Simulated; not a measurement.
For Ta2N (P-31m, No. 162; structure not from a measured cell), PBE-D3(BJ) (plane waves, PAW) gives:

| Item | Value |
|---|---|
| lattice parameter a | 5.273 Å |
| c axis length | 4.921 Å |

Question: What does r²SCAN-D4 (plane waves, PAW) give for the same quantities?

Answer: 
- lattice constant a: 5.284 Å (grows by 0.2 %)
- lattice parameter c: 4.924 Å (rises by 0.1 %)

Changes are worked out from the printed values.

Unless a cell is named, each level is at its own relaxed cell (PBE-D3(BJ) 13.16, r²SCAN-D4 13.23 Å³/atom).

Levels without +SOC leave out spin–orbit coupling, which shifts energies and cells of such heavy elements.

Caveats: the relaxation could not lower the start's symmetry, so the cell can be a saddle point above a distorted one (PBE-D3(BJ), r²SCAN-D4). The program's density-functional and Hartree–Fock values are scalar-relativistic unless marked +SOC, with PAW data made under PBE.
